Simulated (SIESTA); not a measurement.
Input and output of a self-consistent single point for SnTe (I4mm, 2 atoms in the cell) (SIESTA)

Computed with SIESTA with GGA PBEsol, numerical atomic orbitals DZP, PseudoDojo PBEsol standard norm-conserving potentials (rewritten from UPF to PSML).

The input file:

```
# files in the folder: Sn.psml Te.psml (PseudoDojo PBEsol standard)
SystemName  SnTe
SystemLabel siesta

NumberOfAtoms                2
NumberOfSpecies              2
%block ChemicalSpeciesLabel
  1 50 Sn
  2 52 Te
%endblock ChemicalSpeciesLabel
LatticeConstant              1.0 Ang
%block LatticeVectors
     0.000000000    3.144200000    3.144200000
     3.144200000    0.000000000    3.144200000
     3.144200000    3.144200000    0.000000000
%endblock LatticeVectors
AtomicCoordinatesFormat      Fractional
%block AtomicCoordinatesAndAtomicSpecies
     0.007951000    0.007951000   -0.007951000  1
     0.500000000    0.500000000    0.500000000  2
%endblock AtomicCoordinatesAndAtomicSpecies

XC.functional                GGA
XC.authors                   PBEsol
PAO.BasisSize                DZP
PAO.EnergyShift              0.01 Ry
MeshCutoff                   350 Ry
%block kgrid.MonkhorstPack
    3   0   0  0.0
    0   3   0  0.0
    0   0   3  0.0
%endblock kgrid.MonkhorstPack
OccupationFunction           FD
ElectronicTemperature        10.0 meV

MaxSCFIterations             150
SCF.Mixer.Method             Pulay
SCF.Mixer.Weight             0.25
SCF.Mixer.History            6
SCF.DM.Tolerance             1.0E-04
Diag.ParallelOverK           true
WriteForces                  true
Charge.Mulliken              end
```

The program printed (abridged):

```
reinit: Reading from file input.fdf

reinit: System Name: SnTe
reinit: System Label: siesta

coor:   Atomic-coordinates input format  =     Fractional

siesta: Atomic coordinates (Bohr) and species
siesta:      0.00000   0.00000   0.09448  1        1
siesta:      5.94168   5.94168   5.94168  2        2

siesta: System type = bulk

initatomlists: Number of atoms, orbitals, and projectors:      2    36    65

siesta: ******************** Simulation parameters ****************************
redata: Spin configuration                          = none
redata: Time-Reversal Symmetry                      = T
redata: Number of Atomic Species                    =        2
redata: Mesh Cutoff                                 =   350.0000 Ry
redata: Net charge of the system                    =     0.0000 |e|
redata: Min. number of SCF Iter                     =        0
redata: Max. number of SCF Iter                     =      150
redata: SCF convergence failure will abort job
redata: SCF mix quantity                            = Hamiltonian
redata: Mix DM or H after convergence               =   F
redata: Recompute H after scf cycle                 =   F
redata: Mix DM in first SCF step                    =   T
redata: No kicks to SCF
redata: DM Mixing Weight for Kicks                  =     0.5000
redata: Require Harris convergence for SCF          =   F
redata: Harris energy tolerance for SCF             =     0.000100 eV
redata: Require DM convergence for SCF              =   T
redata: DM tolerance for SCF                        =     0.000100
redata: Require EDM convergence for SCF             =   F
redata: EDM tolerance for SCF                       =     0.001000 eV
redata: Require H convergence for SCF               =   T
redata: Hamiltonian tolerance for SCF               =     0.001000 eV
redata: Require (free) Energy convergence for SCF   =   F
redata: (free) Energy tolerance for SCF             =     0.000100 eV
redata: Using DFT-D3 dispersion                     =   F
redata: Using Saved Data (generic)                  =   F
redata: Method of Calculation                       = Diagonalization
redata: Electronic Temperature                      =   116.0452 K
redata: Number of TDED substeps                     =        3
redata: Dynamics option                             = Single-point calculation
redata: Save all siesta data in one NC              =   F
redata: ***********************************************************************

%block SCF.Mixers
  Pulay
%endblock SCF.Mixers

%block SCF.Mixer.Pulay
  # Mixing method
  method pulay
  variant stable

  # Mixing options
  weight 0.2500
  weight.linear 0.2500
  history 6
%endblock SCF.Mixer.Pulay

DM_history_depth set to one: no extrapolation allowed by default for geometry relaxation
Size of DM history Fstack: 1
Total number of electrons:    30.000000
Total ionic charge:    30.000000

* ProcessorY, Blocksize:    1  37

* Orbital distribution balance (max,min):    36    36

 Kpoints in:           18 . Kpoints trimmed:           14

siesta: k-grid: Number of k-points = 14
siesta: k-points from Monkhorst-Pack grid
siesta: k-cutoff (effective) =     6.670 Ang
siesta: k-point supercell and displacements
siesta: k-grid:     3     0     0      0.000
siesta: k-grid:     0     3     0      0.000
siesta: k-grid:     0     0     3      0.000

diag: Algorithm                                     = D&C
diag: Parallel over k                               =   F
diag: Use parallel 2D distribution                  =   F
diag: Parallel block-size                           = 37
diag: Parallel distribution                         =     1 x     1
diag: Used triangular part                          = Lower
diag: Absolute tolerance                            =  0.100E-15
diag: Orthogonalization factor                      =  0.100E-05
diag: Memory factor                                 =  1.0000

superc: Internal auxiliary supercell:     5 x     5 x     5  =     125
superc: Number of atoms, orbitals, and projectors:    250   4500   8125

                        Single-point calculation

superc: Internal auxiliary supercell:     5 x     5 x     5  =     125
superc: Number of atoms, orbitals, and projectors:    250   4500   8125

outcell: Unit cell vectors (Ang):
        0.000000    3.144200    3.144200
        3.144200    0.000000    3.144200
        3.144200    3.144200    0.000000

outcell: Cell vector modules (Ang)   :    4.446570    4.446570    4.446570
outcell: Cell angles (23,13,12) (deg):     60.0000     60.0000     60.0000
outcell: Cell volume (Ang**3)        :     62.1671
new_DM -- step:     1
Initializing Density Matrix...

Attempting to read DM from file... Failed...
DM filled with atomic data:

InitMesh: MESH = 48 x 48 x 48 = 110592
InitMesh: Mesh cutoff (required, used) =   350.000   483.087 Ry

stepf: Fermi-Dirac step function

        iscf     Eharris(eV)        E_KS(eV)     FreeEng(eV)     dDmax    Ef(eV) dHmax(eV)
   scf:    1    -4987.979559    -4985.476825    -4985.476825  0.567158 -2.973824  3.360612
   scf:    2    -4985.682746    -4985.583333    -4985.583333  0.056492 -2.838844  2.124411
   scf:    3    -4985.712948    -4985.657804    -4985.657804  0.101549 -3.192958  0.258707
   scf:    4    -4985.658959    -4985.658631    -4985.658631  0.005605 -3.328594  0.032195
   scf:    5    -4985.658495    -4985.658588    -4985.658588  0.005378 -3.294338  0.060608
   scf:    6    -4985.658724    -4985.658666    -4985.658666  0.003316 -3.333047  0.000421
   scf:    7    -4985.658666    -4985.658666    -4985.658666  0.000045 -3.333151  0.000203

SCF Convergence by DM+H criterion
max |DM_out - DM_in|         :     0.0000452499
max |H_out - H_in|      (eV) :     0.0002027561
SCF cycle converged after 7 iterations

Using DM_out to compute the final energy and forces

siesta: E_KS(eV) =            -4985.6587

siesta: E_KS - E_eggbox =     -4985.6587

siesta: Atomic forces (eV/Ang):
     1    0.000003    0.000003   -0.006784
     2   -0.000003   -0.000003    0.006598
   Tot    0.000000    0.000000   -0.000186
   Max    0.006784
   Res    0.003863    sqrt( Sum f_i^2 / 3N )
   Max    0.006784    constrained

Stress tensor Voigt[x,y,z,yz,xz,xy] (kbar):       -8.87       -8.87       -9.89       -0.19       -0.19       -0.19
(Free)E + p*V (eV/cell)    -4985.3015
Target enthalpy (eV/cell)    -4985.6587

siesta: Program's energy decomposition (eV):
siesta: Ebs     =      -743.312069
siesta: Eions   =      4926.946148
siesta: Ena     =       228.711645
siesta: Ekin    =      2812.191145
siesta: Enl     =     -1857.126113
siesta: Eso     =         0.000000
siesta: Edftu   =         0.000000
siesta: DEna    =        11.525207
siesta: DUscf   =         0.446612
siesta: DUext   =         0.000000
siesta: Ex      =     -1176.837431
siesta: Ec      =       -77.623583
siesta: Exc     =     -1254.461015
siesta: Eharris =     -4985.658666
siesta: Etot    =     -4985.658666
siesta: FreeEng =     -4985.658666

siesta: Stress tensor (static) (eV/Ang**3):
siesta:    -0.005533   -0.000121   -0.000121
siesta:    -0.000121   -0.005533   -0.000121
siesta:    -0.000121   -0.000121   -0.006170

siesta: Cell volume =         62.167082 Ang**3

siesta: Pressure (static):
siesta:                Solid            Molecule  Units
siesta:           0.00006258          0.00006137  Ry/Bohr**3
siesta:           0.00574538          0.00563446  eV/Ang**3
siesta:           9.20510603          9.02739462  kBar

mulliken: Atomic and Orbital Populations:

Species: Sn
Atom  Qatom  Qorb
               5s      5s      5py     5pz     5px     5py     5pz     5px
               4dxy    4dyz    4dz2    4dxz    4dx2-y2 5dxy    5dyz    5dz2
               5dxz    5dx2-y2
   1 14.338   1.748   0.050   0.495   0.493   0.495   0.106   0.108   0.106
              2.006   2.006   1.998   2.006   1.998   0.063   0.063   0.266

              0.063   0.268

Species: Te
Atom  Qatom  Qorb
               5s      5s      5py     5pz     5px     5py     5pz     5px
               4dxy    4dyz    4dz2    4dxz    4dx2-y2 5dxy    5dyz    5dz2
               5dxz    5dx2-y2
   2 15.662   1.573   0.153   1.031   1.030   1.031   0.183   0.182   0.183
              2.007   2.007   2.007   2.007   2.007   0.028   0.028   0.089

              0.028   0.089

mulliken: Qtot =       30.000

Mulliken Atomic Populations:
Atom #   charge [q] valence [e]  Species
     1    -0.338083   14.338083  Sn
     2     0.338083   15.661917  Te
 Total     0.000000
```

The run converged in 7 iterations.

The starting cell has typed, rounded lattice constants, without a prior relaxation at this level. Its lattice was rescaled by up to half a per cent. One atom was moved a little off its site on purpose. Values carry the incompleteness of an atom-centred basis. The Mulliken charges depend strongly on that basis: they make Sn negative and Te positive, though Te is the more electronegative, so they don't show the true direction of charge transfer. The 3 × 3 × 3 k-mesh is coarse, so the small restoring force and the pressure shouldn't be taken as converged.
